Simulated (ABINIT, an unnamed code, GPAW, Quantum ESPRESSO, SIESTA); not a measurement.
## Code comparison for Re (P6_3/mmc, 4 atoms in the cell)

Self-consistent single point. The cell is a hypothetical double-hcp stacking (ABAC) of rhenium; the real metal is hcp, with the same space group and 2 atoms in the cell.

```
CELL_PARAMETERS angstrom
      2.76833     0.00000     0.00000
     -1.38416     2.39744     0.00000
      0.00000     0.00000     8.94511
ATOMIC_POSITIONS crystal
  Re 0.00000 0.00000 0.00000
  Re 0.00000 0.00000 0.50000
  Re 0.33333 0.66667 0.25000
  Re 0.66667 0.33333 0.75000
```

Shared settings, as the unnamed code writes them: kpoints.mp_grid.grid = 8 8 2; scf.occupations.method = fermi_dirac; scf.occupations.width = 0.05 eV. Potentials and cutoffs stand in the table.

```json
[
 {"code": "SIESTA", "model": "GGA PBE, numerical atomic orbitals TZP, PseudoDojo PBE standard norm-conserving potentials (rewritten from UPF to PSML)", "pressure (GPa)": "-1.49", "cutoff": "grid 400 Ry"},
 {"code": "unnamed code", "model": "PBE, PAW files", "pressure (GPa)": "2.52", "cutoff": "420 eV"},
 {"code": "GPAW", "model": "PBE, GPAW PAW datasets PBE (gpaw-data 1.0.1)", "pressure (GPa)": "1.88", "cutoff": "550 eV"},
 {"code": "Quantum ESPRESSO", "model": "PBE, SSSP 1.1.2 efficiency (PBE) pseudopotentials", "pressure (GPa)": "1.86", "cutoff": "40 Ry"},
 {"code": "ABINIT", "model": "PBE, norm-conserving pseudopotentials (PseudoDojo nc-sr-05 PBE standard)", "pressure (GPa)": "2.40", "cutoff": "36 Ha"}
]
```

On the unnamed code's run: spin-orbit coupling is off. Spin polarisation is off.

The spread over the programs that give each value: pressure within 4.01 GPa.

SIESTA uses small atom-centred bases, whose incompleteness enters pressures, forces and empty levels differently from a plane-wave cutoff. The unnamed code's pressure is given at a fixed set of plane waves, as the other plane-wave codes print theirs; with its correction for the finite basis it is 2.62 GPa. In the pressure, SIESTA (by 3.63) lies more than 1 GPa from the median of the plane-wave programs.

On the base mesh (11 11 3) the same programs gave: the unnamed code pressure 2.45 GPa; Quantum ESPRESSO pressure 1.79 GPa; ABINIT pressure 2.32 GPa; GPAW pressure 1.81 GPa; SIESTA pressure -1.60 GPa.

The starting cell comes from a database of computed structures (which also holds hypothetical and non-ambient phases and stackings), without a prior relaxation at this level. Its lattice was rescaled by a random factor within 2.5 % of one.

Left out of this page: CP2K (on another mesh); Elk and FLEUR (not drawn, or without a comparable value).

Keys are those of the unnamed code.
